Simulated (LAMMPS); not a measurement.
Melts of Cu (fcc) cooled to 300 K at several rates.

Computed with classical MD, pair style meam, file AlSiMgCuFe.meam (LAMMPS).

| cooling rate (K/s) | energy above the crystal | state | density | coordination number | rough cost |
|---|---|---|---|---|---|
| 3e+12 | 0.037 eV/atom | crystallised | 8.70 g/cm³ (one sample) | 12.0 (counted to 3.14 Å) | 70 core-minutes |
| 1e+13 | 0.019 eV/atom | crystallised | 8.70 g/cm³ (one sample) | 11.9 (counted to 3.14 Å) | 24 core-minutes |
| 1e+14 | 0.093 eV/atom | glass | 8.53 g/cm³ (one sample) | 11.2 (counted to 3.10 Å) | 9 core-minutes |

Each rate was run once, with 500 atoms. Energies are compared after relaxing the atoms to 0 K; densities are at 300 K. Both crystallised cells keep defects, whose number varies by chance from run to run, so the order of their two energies is no effect of the cooling rate.

Costs are rough and include melting and analysis.

Caution (rows 3e+12; 1e+13): the cell keeps the atom count and shape of the starting crystal, which eases freezing.
